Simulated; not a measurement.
Start from CdTe in the wurtzite structure (space group P6_3mc, No. 186; a = 4.675 Å, c = 7.666 Å; a cell from a computed database, its experimental status unchecked). Axes: x lies along a and z along c of the hexagonal cell.

(Cell as relaxed with PBE.)

Levels (PAW, earlier PAW set): PBE (420 eV, no spin-orbit coupling); r2SCAN (500 eV, without spin-orbit coupling).

Each level relaxes its own structure.

```csv
base,PBE,r2SCAN
volume per atom,36.27 Å³,35.29 Å³
lattice parameter a,4.675 Å,4.632 Å
band gap,0.61 eV,1.21 eV
```

It is then changed as follows: strain tensor (xx, yy, zz, yz, xz, xy) = (+2.28, +1.79, −0.19, +0.81, +0.22, −0.59) %, atoms relaxed at fixed cell.

```tsv
quantity	PBE	r2SCAN
valence-band top at Γ (three highest levels, from the VBM)	0.00, -0.06, -0.08 eV	[?]
electron mass	0.045 mₑ along z, 0.050 mₑ across (at Γ)	[?]
gap character	direct at Γ	[?]
```

### Question
What does r2SCAN give?

### Answer

- valence-band top at Γ (three highest levels, from the VBM), r2SCAN: 0.00, -0.06, -0.09 eV
- electron mass, r2SCAN: 0.082 mₑ along z, 0.090 mₑ across (at Γ)
- gap character, r2SCAN: direct at Γ

The two agree on the gap character. Neither level is exact; r2SCAN is the comparison here, not a measurement.

Spin-orbit coupling, missing from the scalar runs, can matter with Te. Effective masses come from finite differences of ±0.01 Å⁻¹. No phonon test of stability was made. This is not the structure that CdTe has at room temperature and ambient pressure. k-point labels follow each cell's own Brillouin zone.
